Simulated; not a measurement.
Levels about the gap of amorphous Si$_{30}$N$_{40}$O (71 atoms in a cell of 803 Å³, 2.94 g/cm³; zone centre alone, so wide bands show as single levels with stretches between that a denser mesh fills), at the geometry that PBE relaxed, where it gives 2.8 GPa on a denser mesh. The participation number counts the atoms over which a state spreads; weights are charges in smoothed Voronoi cells. The levels come from a single point, so bond lengths are those of that geometry. Method of the levels: r2SCAN, scalar-relativistic without spin-orbit coupling. Sampling: the zone centre alone; Fermi-Dirac width 0.01 eV; collinear spin, started from moments on atoms (the moments died out). The usual formal charges leave 2 holes over, so the level spacing at the Fermi energy parts defect or band states and needn't be the band gap. At PBE the levels at the filled edge of the gap are localised (band-tail or defect states), and the nearest spread-out levels lie 3.1 eV apart at the zone centre.

It comes from a melt-quench run on a machine-learned potential (CHGNet), relaxed afterwards by DFT. O and N atoms were pushed apart under 1.9 Å during the dynamics, to hinder bonds among them. The hot cell started wider than the set density and was brought back towards it in steps. It is the lowest in DFT energy of 2 quenches. It is a model cell: composition and starting density were chosen by hand, and all elements were melted together. No dispersion term was used. Its density started from a set value of 2.94 and ended at 2.94 g/cm³. The simulated quench (nominally 380 K/ps over its main leg) is rapid and tends to freeze in more defects than a deposited or slowly cooled glass has. One small periodic cell is one sample of the glass; other quenches scatter about these values. The volume was held where the preparation left it, at a PBE pressure of 2.8 GPa. Stress components on the final sampling reach 4.8 GPa.

| E - E(highest filled), eV | filling | spin | participation number | largest on | weight N | weight Si | weight O |
|---|---|---|---|---|---|---|---|
| -0.36 | filled | dn | 12.3 | N, 3 neighbours | 0.90 | 0.10 | 0.00 |
| -0.17 | filled | dn | 10.6 | N, 2 neighbours | 0.87 | 0.12 | 0.01 |
| -0.17 | filled | up | 10.6 | N, 2 neighbours | 0.87 | 0.12 | 0.01 |
| -0.14 | filled | dn | 10.0 | N, 3 neighbours | 0.88 | 0.11 | 0.01 |
| -0.14 | filled | up | 10.0 | N, 3 neighbours | 0.88 | 0.11 | 0.01 |
| 0.00 | filled | dn | 9.4 | N, 2 neighbours | 0.88 | 0.12 | 0.00 |
| 0.00 | filled | up | 9.4 | N, 2 neighbours | 0.88 | 0.12 | 0.00 |
| 2.95 | empty | up | 39.7 | Si, 4 neighbours | 0.47 | 0.50 | 0.03 |
| 2.95 | empty | dn | 39.7 | Si, 4 neighbours | 0.47 | 0.50 | 0.03 |
| 3.49 | empty | up | 25.6 | Si, 4 neighbours | 0.40 | 0.58 | 0.03 |
| 3.49 | empty | dn | 25.6 | Si, 4 neighbours | 0.40 | 0.58 | 0.03 |
| 3.73 | empty | up | 26.9 | Si, 4 neighbours | 0.46 | 0.53 | 0.01 |
| 3.73 | empty | dn | 26.9 | Si, 4 neighbours | 0.46 | 0.53 | 0.01 |
| 3.79 | empty | up | 23.1 | Si, 4 neighbours | 0.43 | 0.56 | 0.01 |

Most localised among these is the filled level at +0.00 eV, on a N atom, which has 2 neighbours (Si 1.64 Å, Si 1.65 Å).
